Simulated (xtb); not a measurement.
xtb 6.7.1, GFN1-xTB: Hf(F)2(MeCp)2 (C[c-]1cccc1.C[c-]1cccc1.[F][Hf+2][F]), 29 atoms. The geometry is a generated start, not checked to be a minimum at this level.

```json
{
  "run_flags": "--grad",
  "method": "GFN1-xTB",
  "--acc": "1 (default)",
  "--etemp (K)": "300 (default)",
  "basis_functions": "94",
  "valence_electrons": "80"
}
```

```xyz
29

Hf     0.8986     0.1461     0.5846
F      2.6549     0.3460     1.2253
F      0.0751     0.8197     2.1321
C     -2.0758    -1.7419    -0.2674
C     -0.6491    -1.7690     0.2152
C     -0.2350    -1.8296     1.5657
C      1.1611    -2.0464     1.5994
C      1.6218    -2.1305     0.2645
C      0.5035    -1.9596    -0.5917
H     -2.1653    -2.2933    -1.2018
H     -2.4446    -0.7283    -0.4338
H     -2.7253    -2.2127     0.4689
H     -0.8901    -1.8083     2.4251
H      1.7558    -2.2088     2.4873
H      2.6193    -2.4179    -0.0414
H      0.4940    -2.1535    -1.6559
C     -1.8724     2.1663    -0.0243
C     -0.4673     1.8603    -0.4726
C     -0.0856     0.9316    -1.4727
C      1.3260     1.0240    -1.6473
C      1.8019     2.0226    -0.7711
C      0.7074     2.5209    -0.0342
H     -1.9757     3.2310     0.1782
H     -2.1256     1.6297     0.8943
H     -2.5886     1.8931    -0.7983
H     -0.7642     0.4138    -2.1373
H      1.8912     0.5688    -2.4491
H      2.8151     2.3948    -0.7229
H      0.7391     3.3308     0.6809
```

Charge 0 and multiplicity 1 are set for this test and not shown to be the ground state.

One run each on 1 thread. Values of broydamp tried: 0.02, 0.05, 0.1, 0.2, 0.4 (default), 0.6, 0.8, 1.

Question: Which value of broydamp needs the fewest SCC iterations, and what happens away from it?

Answer: Fewest SCC iterations, within one of each other: 0.2 with 13, 0.4 (default) with 12. The count rises to 20 at 0.02. All converge to one solution.

| broydamp | SCC iterations | end |
|---|---|---|
| 0.02 | 20 | same solution |
| 0.05 | 18 | same solution |
| 0.1 | 15 | same solution |
| 0.2 | 13 | same solution |
| 0.4 (default) | 12 | same solution |
| 0.6 | 14 | same solution |
| 0.8 | 15 | same solution |
| 1 | 15 | same solution |
